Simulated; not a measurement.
Consider this model of amorphous Si24O48Li.

```xyz
73
Lattice="10.4193 0.0000 0.0000 0.0000 10.4193 0.0000 0.0000 0.0000 10.4193" Properties=species:S:1:pos:R:3 pbc="T T T"
Si     3.8786     1.2785     1.0909
Si     2.0792     0.5123     3.3211
Si     9.9520     2.0497     4.3594
Si     0.9247     9.8108     8.6207
Si     3.3229     8.9563    10.1699
Si     4.7940    10.0673     4.7344
Si     0.1329     8.6525     2.5723
Si    10.3710     6.0942     0.6145
Si     6.2905     8.1872     2.6822
Si     9.2467     3.4485     1.7225
Si     9.0070     7.8205     9.0761
Si     6.0841     3.2347     1.8145
Si     3.4130     8.8012     7.2123
Si     4.5639     3.6240     9.7610
Si     8.4239     2.3680     6.8851
Si     4.7082     5.6715     2.8307
Si     2.9602     5.8525     0.4183
Si     7.3335     6.6763     6.8721
Si     7.6814     0.2693     5.2027
Si     9.3939     1.6312     9.6608
Si     8.5750     7.7639     4.5638
Si     6.0146     4.1295     7.2172
Si     8.2046     9.7143     0.9199
Si     4.5154     6.3434     5.8583
O      9.9736     3.1429     3.1539
O      7.0429     5.2913     7.7009
O      8.2843     0.6162    10.3633
O      4.0790    10.1197     0.6430
O      6.1009     0.6928     4.8261
O      9.4667     9.7316     1.9722
O      4.1633     6.1882     4.2751
O     10.0818     8.0375     4.0279
O      3.3559     7.2424     6.6128
O      1.7764     9.4564     9.9702
O      3.4768     0.3964     4.1652
O      8.3151     8.4110    10.4040
O      0.2269     0.8570     8.9116
O      0.2657     7.4181     1.5248
O      5.2599     8.8456     3.7736
O      4.0615     8.8092     8.7150
O      4.7912     4.7661     6.3190
O      3.4575     5.2710     1.8717
O      3.2654     7.4568     0.3917
O      9.6791     6.4232     9.5837
O      5.5965     4.2488     3.0631
O      5.9385     7.1128     6.1401
O      5.5088     6.8845     2.0589
O      8.4874     6.5813     5.6956
O      5.3008     3.2440     8.3609
O      5.7717     3.9494     0.4003
O      7.6108     7.4353     3.2987
O      8.7071     2.5793     8.4767
O      3.7089     5.0093     9.6335
O      7.6765     3.0155     1.9580
O      7.0083     3.1352     6.3264
O      1.5337     9.4547     2.8495
O      1.9517     9.5862     7.3346
O      3.7105     2.3083    10.2379
O      9.4229     5.0394     1.4232
O      9.8842     2.6065     0.4633
O     10.1338     8.7599     8.3913
O      2.5171     1.3894     2.0023
O      5.2172     1.8314     1.9302
O      7.9242     9.1071     5.2325
O      8.0328     0.7897     6.7040
O      8.6534     1.0453     4.1400
O      0.9602     1.2528     4.2633
O      4.4338     9.6305     6.2515
O      6.7966     9.4370     1.7341
O      1.4000     5.4493     0.2706
O      7.8099     7.7169     7.9948
O      9.6717     2.7241     5.8551
Li     5.8663     2.7506     4.6788
```

Level of theory: PBE, scalar-relativistic without spin-orbit coupling (plane waves to 420 eV, PAW). The usual formal charges leave 1 electrons over, so the level spacing at the Fermi energy parts defect or band states and needn't be the band gap.

The cell was made by melting and quenching with the CHGNet potential and then relaxed with DFT. O atoms were pushed apart under 1.9 Å during the dynamics, to hinder bonds among them. The hot cell started wider than the set density and was brought back towards it in steps. It is the lowest in DFT energy of 2 quenches. It is a model cell: composition and starting density were chosen by hand, and all elements were melted together. No dispersion term was used. Its density started from a set value of 2.20 and ended at 2.13 g/cm³. The quench (nominally 320 K/ps over its main leg) was far faster than any real one, so the model tends to hold more defects than a real film. Values belong to this one cell and scatter from quench to quench. The volume was free in the relaxation, at fixed shape. Stress components on the final sampling reach 1.2 GPa.

Cut-offs for bonds: Si-Si 2.60 Å, Si-O 1.90 Å, Si-Li 2.65 Å, O-O 1.58 Å, O-Li 2.33 Å, Li-Li 2.86 Å. Two cations that share two anions don't count as bonded, nor two that share one unless they lie closer than Si-Si 2.38 Å, Si-Li 2.58 Å, Li-Li 2.78 Å.

**Question.** Give the coordination numbers, mean bond lengths and angles.

**Answer.** 
```yaml
Mean coordination of Si by anions: 4.00 (24 with 4)
Mean coordination of O: 2.06 (45 with 2, 3 with 3)
Mean coordination of Li by anions: 3.00 (1 with 3)
Mean Si-O bond: 1.640 Å (spread 0.018 Å, 96 counted)
Mean O-Li bond: 2.113 Å (spread 0.077 Å, 3 counted)
Bond angle at Si: mean 109.5°, spread 4.1°
Bond angle at O: mean 134.0°, spread 12.3°
```

**Question.** Which atoms depart from the most common coordination of their element?

**Answer.** O29 has 3 (Si6 1.68 Å, Si19 1.68 Å, Li73 2.08 Å); O45 has 3 (Si12 1.68 Å, Si16 1.69 Å, Li73 2.22 Å); O55 has 3 (Si22 1.66 Å, Si15 1.70 Å, Li73 2.04 Å).

**Question.** List the pairs of like atoms that count as bonded by the rules above.

**Answer.** There are none by these rules.

**Question.** What Bader charges do the atoms carry, from a run on the zone centre alone?

**Answer.** Means (range): Si +3.27 e (+3.24 to +3.29), O -1.65 e (-1.68 to -1.64), Li +0.91 e (+0.91 to +0.91). The cell has an odd number of electrons, but the run lost its starting moment and ended with none, the odd electron shared equally between the two spins. The charges belong to that state, which needn't be the ground state.
```json
[
 {"atom": "Si1", "charge (e)": "+3.26"},
 {"atom": "Si2", "charge (e)": "+3.28"},
 {"atom": "Si3", "charge (e)": "+3.27"},
 {"atom": "Si4", "charge (e)": "+3.27"},
 {"atom": "Si5", "charge (e)": "+3.28"},
 {"atom": "Si6", "charge (e)": "+3.28"},
 {"atom": "Si7", "charge (e)": "+3.28"},
 {"atom": "Si8", "charge (e)": "+3.29"},
 {"atom": "Si9", "charge (e)": "+3.27"},
 {"atom": "Si10", "charge (e)": "+3.28"},
 {"atom": "Si11", "charge (e)": "+3.29"},
 {"atom": "Si12", "charge (e)": "+3.26"},
 {"atom": "Si13", "charge (e)": "+3.26"},
 {"atom": "Si14", "charge (e)": "+3.27"},
 {"atom": "Si15", "charge (e)": "+3.24"},
 {"atom": "Si16", "charge (e)": "+3.26"},
 {"atom": "Si17", "charge (e)": "+3.28"},
 {"atom": "Si18", "charge (e)": "+3.27"},
 {"atom": "Si19", "charge (e)": "+3.26"},
 {"atom": "Si20", "charge (e)": "+3.26"},
 {"atom": "Si21", "charge (e)": "+3.28"},
 {"atom": "Si22", "charge (e)": "+3.26"},
 {"atom": "Si23", "charge (e)": "+3.28"},
 {"atom": "Si24", "charge (e)": "+3.26"},
 {"atom": "O25", "charge (e)": "-1.65"},
 {"atom": "O26", "charge (e)": "-1.65"},
 {"atom": "O27", "charge (e)": "-1.65"},
 {"atom": "O28", "charge (e)": "-1.65"},
 {"atom": "O29", "charge (e)": "-1.68"},
 {"atom": "O30", "charge (e)": "-1.66"},
 {"atom": "O31", "charge (e)": "-1.65"},
 {"atom": "O32", "charge (e)": "-1.65"},
 {"atom": "O33", "charge (e)": "-1.65"},
 {"atom": "O34", "charge (e)": "-1.66"},
 {"atom": "O35", "charge (e)": "-1.67"},
 {"atom": "O36", "charge (e)": "-1.66"},
 {"atom": "O37", "charge (e)": "-1.65"},
 {"atom": "O38", "charge (e)": "-1.66"},
 {"atom": "O39", "charge (e)": "-1.66"},
 {"atom": "O40", "charge (e)": "-1.65"},
 {"atom": "O41", "charge (e)": "-1.67"},
 {"atom": "O42", "charge (e)": "-1.65"},
 {"atom": "O43", "charge (e)": "-1.66"},
 {"atom": "O44", "charge (e)": "-1.64"},
 {"atom": "O45", "charge (e)": "-1.68"},
 {"atom": "O46", "charge (e)": "-1.66"},
 {"atom": "O47", "charge (e)": "-1.64"},
 {"atom": "O48", "charge (e)": "-1.65"},
 {"atom": "O49", "charge (e)": "-1.65"},
 {"atom": "O50", "charge (e)": "-1.66"},
 {"atom": "O51", "charge (e)": "-1.66"},
 {"atom": "O52", "charge (e)": "-1.64"},
 {"atom": "O53", "charge (e)": "-1.65"},
 {"atom": "O54", "charge (e)": "-1.66"},
 {"atom": "O55", "charge (e)": "-1.68"},
 {"atom": "O56", "charge (e)": "-1.65"},
 {"atom": "O57", "charge (e)": "-1.65"},
 {"atom": "O58", "charge (e)": "-1.65"},
 {"atom": "O59", "charge (e)": "-1.65"},
 {"atom": "O60", "charge (e)": "-1.65"},
 {"atom": "O61", "charge (e)": "-1.66"},
 {"atom": "O62", "charge (e)": "-1.64"},
 {"atom": "O63", "charge (e)": "-1.66"},
 {"atom": "O64", "charge (e)": "-1.66"},
 {"atom": "O65", "charge (e)": "-1.65"},
 {"atom": "O66", "charge (e)": "-1.66"},
 {"atom": "O67", "charge (e)": "-1.66"},
 {"atom": "O68", "charge (e)": "-1.65"},
 {"atom": "O69", "charge (e)": "-1.64"},
 {"atom": "O70", "charge (e)": "-1.65"},
 {"atom": "O71", "charge (e)": "-1.64"},
 {"atom": "O72", "charge (e)": "-1.65"},
 {"atom": "Li73", "charge (e)": "+0.91"}
]
```
